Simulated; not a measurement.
## K3Sb: uniaxial strain ε_zz = +0.75 %

Consider K3Sb (space group P6_3/mmc, No. 194; a = 6.015 Å, c = 10.677 Å). Axes: x lies along a and z along c of the hexagonal cell.

One thing is altered: the cell is stretched by 0.75 % along z with no lateral relaxation; the atoms relax in the strained cell.

The values are results of PBEsol, no spin-orbit coupling, not measurements. k-mesh 9×9×5 (Γ-centred); smearing 0.05 eV (Fermi–Dirac).

| quantity | base | changed | shift |
|---|---|---|---|
| space group | P6_3/mmc (No. 194) | P6_3/mmc (No. 194) | – |
| shortest interatomic distance | 6.562 bohr | 6.562 bohr | 0.000 bohr |
| energy relative to the base (free energy F) | 0 meV/atom | +0.2 meV/atom | +0.2 meV/atom |
| pressure (mean of the normal stresses, compression positive) | 0.00 GPa | -0.09 GPa | -0.09 GPa |
| band gap | 0.43 eV | 0.41 eV | -0.02 eV |
| gap character | indirect, M → Γ | indirect, M → Γ | – |
| smallest direct gap | 0.46 eV | 0.44 eV | -0.02 eV |
| width of the top valence band | 0.30 eV | 0.31 eV | +0.01 eV |
| electron mass | 0.091 mₑ along c, 0.13 mₑ across (at Γ) | 0.090 mₑ along z, 0.12 mₑ across (at Γ) | – |
| stress (xx, yy, zz, yz, xz, xy; compression positive) | – | (-0.03, -0.03, -0.21, 0.00, 0.00, 0.00) GPa | – |

Final structure:

```yaml
crystal:
  lattice:
    - [6.01479, 0.00000, 0.00000]
    - [-3.00740, 5.20897, 0.00000]
    - [0.00000, 0.00000, 10.75691]
  atoms:
    - { symbol: Sb, position: [0.33333, 0.66667, 0.25000] }
    - { symbol: Sb, position: [0.66667, 0.33333, 0.75000] }
    - { symbol: K, position: [0.00000, 0.00000, 0.25000] }
    - { symbol: K, position: [0.00000, 0.00000, 0.75000] }
    - { symbol: K, position: [0.33333, 0.66667, 0.58169] }
    - { symbol: K, position: [0.66667, 0.33333, 0.08169] }
    - { symbol: K, position: [0.33333, 0.66667, 0.91831] }
    - { symbol: K, position: [0.66667, 0.33333, 0.41831] }
```

Spin-orbit coupling, missing from the scalar runs, can matter with Sb. Effective masses come from finite differences of ±0.01 Å⁻¹. Stability against distortions was not tested.
